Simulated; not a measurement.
**AgBr: 5 layers**

Consider AgBr in the rock salt structure (space group Fm-3m, No. 225; a = 5.785 Å). Axes: x, y, z lie along the cube axes.

One thing is altered: a free-standing slab of 5 layers (10 atoms, 2 a layer) is cut normal to the z axis, with 15 Å of vacuum and the in-plane cell held at bulk.

Computed with r2SCAN, no spin-orbit coupling. k-mesh 8×8×1 (Γ-centred); smearing 0.05 eV (Fermi–Dirac), for the changed cell.

| quantity | base | changed | shift |
|---|---|---|---|
| layer's space group (with vacuum) | – | P4/mmm (No. 123) | – |
| shortest interatomic distance | 2.892 Å | 2.806 Å | -0.086 Å |
| band gap | 1.29 eV | 1.38 eV | +0.085 eV |
| gap character | – | indirect, X → Γ | – |
| smallest direct gap | 3.20 eV | 2.73 eV | -0.476 eV |
| excess energy per area of both faces (slab less bulk energy over the cell's area: twice a surface energy) | – | 0.41 J/m² | – |
| thickness between the outermost nuclei | – | 11.75 Å | – |
| change of the spacing d12 from its bulk value of 2.892 Å | – | -1.2 % | – |

Final structure:

```yaml
crystal:
  lattice:
    - [4.09046, 0.00000, 0.00000]
    - [0.00000, 4.09046, 0.00000]
    - [0.00000, 0.00000, 26.56958]
  atoms:
    - { symbol: Br, position: [0.25000, 0.75000, 0.27892] }
    - { symbol: Ag, position: [0.75000, 0.25000, 0.28667] }
    - { symbol: Br, position: [0.75000, 0.25000, 0.39230] }
    - { symbol: Ag, position: [0.25000, 0.75000, 0.38847] }
    - { symbol: Br, position: [0.25000, 0.75000, 0.50000] }
    - { symbol: Ag, position: [0.75000, 0.25000, 0.50000] }
    - { symbol: Br, position: [0.75000, 0.25000, 0.60770] }
    - { symbol: Ag, position: [0.25000, 0.75000, 0.61153] }
    - { symbol: Br, position: [0.25000, 0.75000, 0.72108] }
    - { symbol: Ag, position: [0.75000, 0.25000, 0.71333] }
```

Cost of the whole job for the changed cell (relaxation, final SCF and bands): about 6 core-minutes (a rough figure).

The excess energy carries the mismatch between the slab's and the bulk's meshes. Stability against distortions was not tested. k-point labels follow each cell's own Brillouin zone.
